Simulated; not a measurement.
## (ZnTe)4/(CdSe)5 zinc blende (111) superlattice on InP (CdSe held in this type, which need not be the stable form)

A (111) superlattice of 4 double layers of ZnTe and 5 of CdSe (both in the zinc blende type), in-plane lattice that of InP; the cell holds Zn4Te4Cd5Se5 (CdSe held in this type, which need not be the stable form).

Calculation: PBE (plane waves to 420 eV, PAW). Scalar-relativistic, without spin–orbit coupling; with elements this heavy it can move edges by tenths of an eV. Its k-point mesh 9×9×1, Fermi–Dirac width 0.01 eV.

The period is 33.10 Å and the in-plane lattice vector is 4.214 Å. The strain of bulk ZnTe held on this lattice, in plane and along the normal comes out as -3.56 %, then +2.09 %. The strain of bulk CdSe held on this lattice, in plane and along the normal is -3.81 %, then +3.19 % and the PBE gap of the superlattice over the mesh and listed points off it comes out as under 0.05 eV, a closing that PBE's small gaps can cause.

```yaml
crystal:
  lattice:
    - [4.21436, 0.00000, 0.00000]
    - [-2.10718, 3.64974, 0.00000]
    - [0.00000, 0.00000, 33.10341]
  atoms:
    - { symbol: Zn, position: [0.00000, 0.00000, 0.99750] }
    - { symbol: Te, position: [0.00000, 0.00000, 0.07832] }
    - { symbol: Zn, position: [0.33333, 0.66667, 0.10792] }
    - { symbol: Te, position: [0.33333, 0.66667, 0.18825] }
    - { symbol: Zn, position: [0.66667, 0.33333, 0.21794] }
    - { symbol: Te, position: [0.66667, 0.33333, 0.29828] }
    - { symbol: Zn, position: [0.00000, 0.00000, 0.32789] }
    - { symbol: Te, position: [0.00000, 0.00000, 0.40798] }
    - { symbol: Cd, position: [0.33333, 0.66667, 0.44800] }
    - { symbol: Se, position: [0.33333, 0.66667, 0.52781] }
    - { symbol: Cd, position: [0.66667, 0.33333, 0.55906] }
    - { symbol: Se, position: [0.66667, 0.33333, 0.63943] }
    - { symbol: Cd, position: [0.00000, 0.00000, 0.67062] }
    - { symbol: Se, position: [0.00000, 0.00000, 0.75104] }
    - { symbol: Cd, position: [0.33333, 0.66667, 0.78214] }
    - { symbol: Se, position: [0.33333, 0.66667, 0.86262] }
    - { symbol: Cd, position: [0.66667, 0.33333, 0.89379] }
    - { symbol: Se, position: [0.66667, 0.33333, 0.97470] }
```
